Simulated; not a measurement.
Input:

```
BP
1.0
    3.25638     0.00000     0.00000
    1.62819     2.82011     0.00000
    1.62819    -0.94004     2.61996
B P
1 1
Direct
  0.00077   0.99962   0.99885
  0.49923   0.25038   0.75115
```

No spin polarisation.

Method: PBE (PAW, scalar-relativistic without spin-orbit coupling). Settings: 12×12×12 k-points, 0.05 eV Fermi–Dirac smearing.

Problem. Predict the space group, gap character and band gap.

Solution. Space group: R3m (No. 160)
Gap character: indirect, Γ → F–Γ (17 % along)
Band gap: 1.20 eV

The cells carry an imposed strain or load. No phonon test of stability was made. The cell was made from BP in the zinc blende structure (space group F-43m, No. 216) by this change: biaxial strain +1.25 %, plane normal [111], relaxed out of plane.
